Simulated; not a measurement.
Starting structure for CH4 on the (0001) surface of 4H silicon carbide (H on every top atom; a constructed slab, bottom: 1 H on 1 bottom sites), one in a cell of 33 Å², started at the site 'hollow H-H-H over C at depth 7.2 Å'.

Host crystal: 4H silicon carbide, with a band gap (PBE, scalar-relativistic without spin-orbit coupling).

```yaml
crystal:
  lattice:
    - [6.18818, 0.00000, 0.00000]
    - [-3.09409, 5.35912, 0.00000]
    - [0.00000, 0.00000, 30.00000]
  atoms:
    - { symbol: C, position: [0.00000, 0.00000, 0.35699] }
    - { symbol: C, position: [0.00000, 0.50000, 0.35699] }
    - { symbol: C, position: [0.50000, 0.00000, 0.35699] }
    - { symbol: C, position: [0.50000, 0.50000, 0.35699] }
    - { symbol: Si, position: [0.33333, 0.16667, 0.37813] }
    - { symbol: Si, position: [0.33333, 0.66667, 0.37813] }
    - { symbol: Si, position: [0.83333, 0.16667, 0.37813] }
    - { symbol: Si, position: [0.83333, 0.66667, 0.37813] }
    - { symbol: C, position: [0.33333, 0.16667, 0.44144] }
    - { symbol: C, position: [0.33333, 0.66667, 0.44144] }
    - { symbol: C, position: [0.83333, 0.16667, 0.44144] }
    - { symbol: C, position: [0.83333, 0.66667, 0.44144] }
    - { symbol: Si, position: [0.00000, 0.00000, 0.46251] }
    - { symbol: Si, position: [0.00000, 0.50000, 0.46251] }
    - { symbol: Si, position: [0.50000, 0.00000, 0.46251] }
    - { symbol: Si, position: [0.50000, 0.50000, 0.46251] }
    - { symbol: C, position: [0.00000, 0.00000, 0.52569] }
    - { symbol: C, position: [0.00000, 0.50000, 0.52569] }
    - { symbol: C, position: [0.50000, 0.00000, 0.52569] }
    - { symbol: C, position: [0.50000, 0.50000, 0.52569] }
    - { symbol: Si, position: [0.16667, 0.33333, 0.54695] }
    - { symbol: Si, position: [0.16667, 0.83333, 0.54695] }
    - { symbol: Si, position: [0.66667, 0.33333, 0.54695] }
    - { symbol: Si, position: [0.66667, 0.83333, 0.54695] }
    - { symbol: C, position: [0.16667, 0.33333, 0.61039] }
    - { symbol: C, position: [0.16667, 0.83333, 0.61039] }
    - { symbol: C, position: [0.66667, 0.33333, 0.61039] }
    - { symbol: C, position: [0.66667, 0.83333, 0.61039] }
    - { symbol: Si, position: [0.00000, 0.00000, 0.63099] }
    - { symbol: Si, position: [0.00000, 0.50000, 0.63099] }
    - { symbol: Si, position: [0.50000, 0.00000, 0.63099] }
    - { symbol: Si, position: [0.50000, 0.50000, 0.63099] }
    - { symbol: H, position: [0.00000, 0.00000, 0.32024] }
    - { symbol: H, position: [0.00000, 0.50000, 0.32024] }
    - { symbol: H, position: [0.50000, 0.00000, 0.32024] }
    - { symbol: H, position: [0.50000, 0.50000, 0.32024] }
    - { symbol: H, position: [0.00000, 0.00000, 0.68097] }
    - { symbol: H, position: [0.00000, 0.50000, 0.68097] }
    - { symbol: H, position: [0.50000, 0.00000, 0.68097] }
    - { symbol: H, position: [0.50000, 0.50000, 0.68097] }
    - { symbol: C, position: [0.33333, 0.16667, 0.74563] }
    - { symbol: H, position: [0.49978, 0.16667, 0.73363] }
    - { symbol: H, position: [0.33333, 0.33311, 0.73363] }
    - { symbol: H, position: [0.16689, 0.00022, 0.73363] }
    - { symbol: H, position: [0.33333, 0.16667, 0.78197] }
```

Level of theory: PBE with D3(BJ) dispersion (plane waves to 420 eV, PAW).

Set-up: 45 atoms, 10.8 Å thick at the start with caps and adatoms under the adsorbate (thin: gaps and levels are the slab's own); mesh 4x4x1; 0.01 eV smearing; dipole correction on; 20 atoms held, the rest relaxed; start symmetry kept, larger cells not searched; no spin, no spin-orbit, no U. Held atoms (counted from 1): 1, 2, 3, 4, 5, 6, 7, 8, 9, 10, 11, 12, 13, 14, 15, 16, 33, 34, 35, 36.

Question: Which atoms move most when this structure relaxes, how far, and what energy is gained?

Answer: the energy falls by 0.22 eV. At the end no host atom lies within bonding distance. In D3-corrected PBE it is, or lies within 0.03 eV of, the lowest of the starts that converged. Moves over a fifth of the largest (Å, atoms counted from 1):

```tsv
atom	Δx	Δy	Δz
H42	-0.06	0.36	0.68
H43	-0.28	-0.23	0.68
H44	0.34	-0.13	0.68
H45	0.00	0.00	0.69
C41	0.00	0.00	0.68
```

Path of the relaxation:

```csv
step,E − E_final (eV)
1,0.220
2,0.067
4,0.009
6,0.004
7,0.001
8,0.000
10,0.000
11,0.000
```
